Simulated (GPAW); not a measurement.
# Several settings converged on the (001) slab of TiSe2 (cut from a parent of space group no. 164; 3 atoms in the cell)

```
CELL_PARAMETERS angstrom
      3.52938     0.00000     0.00000
     -1.76469     3.05653     0.00000
      0.00000     0.00000    17.05589
ATOMIC_POSITIONS crystal
  Ti 0.00000 0.00000 0.50000
  Se 0.33333 0.66667 0.58959
  Se 0.66667 0.33333 0.41041
```

Base method: PBE, GPAW PAW datasets PBE (gpaw-data 1.0.1) (plane waves; GPAW 25.7.0).

Base settings: mode = pw; ecut = 850 eV; xc = PBE; kpts = 5 5 1; mesh shift (steps) = 0 0 0; occupations.name = fermi-dirac; occupations.width = 0.1 eV; nbands = -11; convergence.density = 1e-05 e/electron; convergence.energy = 1e-05 eV/electron.

The count of work is k-points × plane waves × bands × iterations; it is no time. Core times come from one kind of shared machine, to one figure; runs under 30 s give none.

**The vacuum**

The mesh stays at the base's, so the ladder's end is converged at best in this setting alone.

Only quantities that move along the ladder and can be compared are tabulated.

```csv
vacuum between outermost atoms (Å),free energy less the last step's (meV/atom),largest difference of a force vector from the last step's (eV/Å),count of work / last
3.0,-31.58,0.025,0.18
4.0,7.33,0.005,0.22
5.0,7.82,0.006,0.24
6.0,3.79,0.003,0.29
7.0,1.43,0.002,0.35
10.0,0.06,0.001,0.43
14.0,0.00,0.001,0.57
30.0,0.00,0.000,1.0
```

Smallest vacuum between outermost atoms (Å) that holds the free energy within 1 meV/atom of the last step, with all finer ones: 10.0, at 0.43 of the last step's count of work; the step before is off by 1.4 meV/atom.

Smallest vacuum between outermost atoms (Å) that holds the forces within 0.02 eV/Å of the last step, with all finer ones: 4.0, at 0.22 of the last step's count of work; the step before is off by 0.025 eV/Å.

Two neighbours can agree and both be off: 4.0 and 5.0 differ by 0.49 meV/atom in the free energy, yet lie 7.33 and 7.82 meV/atom from the last step. These rows mix the interaction between slabs with mesh error: the 5 5 1 mesh has a single k-point along the normal, which samples short cells poorly, and in the base cell it is itself 7.86 meV/atom from the densest mesh.

**The k-point mesh**

Only quantities that move along the ladder and can be compared are tabulated.

```csv
kpts,free energy less the last step's (meV/atom),largest difference of a force vector from the last step's (eV/Å),count of work / last,core time / last (rough)
2 2 1,417.09,0.216,0.028,–
4 4 1,25.20,0.124,0.054,0.08
5 5 1,7.86,0.046,0.062,0.08
7 7 1,-0.44,0.001,0.10,0.10
9 9 1,-0.78,0.003,0.17,0.2
28 28 1,0.00,0.000,1.0,1
```

Coarsest kpts that holds the forces within 0.02 eV/Å of the last step, with all finer ones: 7 7 1, at 0.10 of the last step's count of work and about 0.10 of the last step's time; the step before is off by 0.046 eV/Å.

Coarsest kpts that holds the free energy within 5 meV/atom of the last step, with all finer ones: 7 7 1, at 0.10 of the last step's count of work and about 0.10 of the last step's time; the step before is off by 7.9 meV/atom.

**The plane-wave cutoff**

The mesh stays at the base's, so the ladder's end is converged at best in this setting alone.

Only quantities that move along the ladder and can be compared are tabulated.

| ecut | free energy less the last step's (meV/atom) | count of work / last | core time / last (rough) |
|---|---|---|---|
| 425 eV | 32.59 | 0.12 | – |
| 510 eV | 22.12 | 0.18 | – |
| 595 eV | 15.24 | 0.20 | – |
| 720 eV | 5.74 | 0.26 | – |
| 850 eV | 1.43 | 0.35 | 0.4 |
| 1020 eV | 0.17 | 0.51 | 0.8 |
| 1700 eV | 0.00 | 1.0 | 1 |

Coarsest ecut that holds the free energy within 2 meV/atom of the last step, with all finer ones: 850 eV, at 0.35 of the last step's count of work and about 0.4 of the last step's time; the step before is off by 5.7 meV/atom.

On the base run: the starting cell has typed, rounded lattice constants, without a prior relaxation at this level. The slab is cut from that crystal, and its faces are unrelaxed. Its lattice was rescaled by up to half a per cent. Spin polarisation is off, so a magnetic state, if there is one, cannot be reached. Without a gap this mesh is coarse (it stands for a supercell whose shortest in-plane vector is 18 Å).
